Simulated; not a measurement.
A 53-atom cell of Mo vacancy + Ir on the Mo site in bcc Mo, charge 0, off equilibrium (a step of a relaxation). Level of theory: PBE, PAW (plane waves to 420 eV). 4×4×4 shifted k-points, no spin polarisation. The relaxation began from host sites. No random moves were made, so the site's symmetry is held.

```
53
Lattice="9.482 0.000 0.000 0.000 9.482 0.000 0.000 0.000 9.482" Properties=species:S:1:pos:R:3 pbc="T T T"
Ir     1.558     1.558     1.558
Mo    -0.041    -0.041     3.121
Mo     1.565     1.565     4.686
Mo     0.005     0.005     6.387
Mo     1.533     1.533     8.008
Mo    -0.041     3.121    -0.041
Mo     1.565     4.686     1.565
Mo    -0.063     3.176     3.176
Mo     1.546     4.737     4.737
Mo     0.006     3.128     6.341
Mo     1.555     4.735     7.924
Mo     0.005     6.387     0.005
Mo     1.533     8.008     1.533
Mo     0.006     6.341     3.128
Mo     1.555     7.924     4.735
Mo     0.004     6.346     6.346
Mo     1.559     7.944     7.944
Mo     3.121    -0.041    -0.041
Mo     4.686     1.565     1.565
Mo     3.176    -0.063     3.176
Mo     4.737     1.546     4.737
Mo     3.128     0.006     6.341
Mo     4.735     1.555     7.924
Mo     3.176     3.176    -0.063
Mo     4.737     4.737     1.546
Mo     3.171     3.171     3.171
Mo     4.762     4.762     4.762
Mo     3.126     3.126     6.353
Mo     4.766     4.766     7.911
Mo     3.128     6.341     0.006
Mo     4.735     7.924     1.555
Mo     3.126     6.353     3.126
Mo     4.766     7.911     4.766
Mo     3.125     6.342     6.342
Mo     4.750     7.906     7.906
Mo     6.387     0.005     0.005
Mo     8.008     1.533     1.533
Mo     6.341     0.006     3.128
Mo     7.924     1.555     4.735
Mo     6.346     0.004     6.346
Mo     7.944     1.559     7.944
Mo     6.341     3.128     0.006
Mo     7.924     4.735     1.555
Mo     6.353     3.126     3.126
Mo     7.911     4.766     4.766
Mo     6.342     3.125     6.342
Mo     7.906     4.750     7.906
Mo     6.346     6.346     0.004
Mo     7.944     7.944     1.559
Mo     6.342     6.342     3.125
Mo     7.906     7.906     4.750
Mo     6.350     6.350     6.350
Mo     7.939     7.939     7.939
```

Question: Which atoms (counted from 1) feel the largest forces, and how much energy is released by the end of this relaxation?

Answer: 
| atom | Fx | Fy | Fz | size (eV/Å) |
|---|---|---|---|---|
| Mo5 | 0.33 | 0.33 | -0.54 | 0.72 |
| Mo13 | 0.33 | -0.54 | 0.33 | 0.72 |
| Mo37 | -0.54 | 0.33 | 0.33 | 0.72 |
Relaxation lowers the energy by 0.48 eV.
